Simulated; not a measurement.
# KCl, response to strain

Base system: KCl in the rock salt structure (space group Fm-3m, No. 225).

```
CELL_PARAMETERS angstrom
      0.00000     3.12185     3.12185
      3.12185     0.00000     3.12185
      3.12185     3.12185     0.00000
ATOMIC_POSITIONS crystal
  Cl 0.00000 0.00000 0.00000
  K  0.50000 0.50000 0.50000
```

Cartesian axes are those of the cell as printed.

Strains are applied to the cell and any free atomic positions relax; under biaxial strain the out-of-plane vector relaxes too.

Computed with plane-wave PAW DFT at the PBEsol level (unnamed code 420 eV), spin-orbit coupling left out.

Notes on the quantities. energy relative to the base: free energy F; pressure: mean of the normal stresses, compression positive.

| variant | band gap | energy relative to the base | volume per atom | pressure | space group |
|---|---|---|---|---|---|
| base | 5.10 eV | 0 meV/atom | 30.43 Å³ | 0.00 GPa | Fm-3m (No. 225) |
| biaxial strain −2.44 %, plane normal [001], relaxed out of plane | 5.23 eV | +6.0 meV/atom | 29.16 Å³ | 0.93 GPa | I4/mmm (No. 139) |
| biaxial strain +1.26 %, plane normal [110], relaxed out of plane | 5.03 eV | +1.0 meV/atom | 30.90 Å³ | -0.27 GPa | Immm (No. 71) |
| biaxial strain +0.34 %, plane normal [111], relaxed out of plane | 5.08 eV | +0.1 meV/atom | 30.52 Å³ | -0.06 GPa | R-3m (No. 166) |
| biaxial strain +1.80 %, plane normal [111], relaxed out of plane | 5.00 eV | +1.6 meV/atom | 30.93 Å³ | -0.30 GPa | R-3m (No. 166) |
| isotropic strain −5.54 % | 5.73 eV | +61 meV/atom | 25.64 Å³ | 4.83 GPa | Fm-3m (No. 225) |
| isotropic strain −4.84 % | 5.64 eV | +45 meV/atom | 26.22 Å³ | 3.98 GPa | Fm-3m (No. 225) |
| isotropic strain −2.25 % | 5.33 eV | +8.7 meV/atom | 28.42 Å³ | 1.49 GPa | Fm-3m (No. 225) |
| uniaxial strain ε_zz = +0.99 % | 5.07 eV | +0.4 meV/atom | 30.73 Å³ | -0.17 GPa | I4/mmm (No. 139) |
| uniaxial strain ε_zz = +3.04 % | 5.00 eV | +3.3 meV/atom | 31.35 Å³ | -0.47 GPa | I4/mmm (No. 139) |

A biaxial case was relaxed in a doubled cell and then solved in the primitive one. Stability against distortions was not tested.
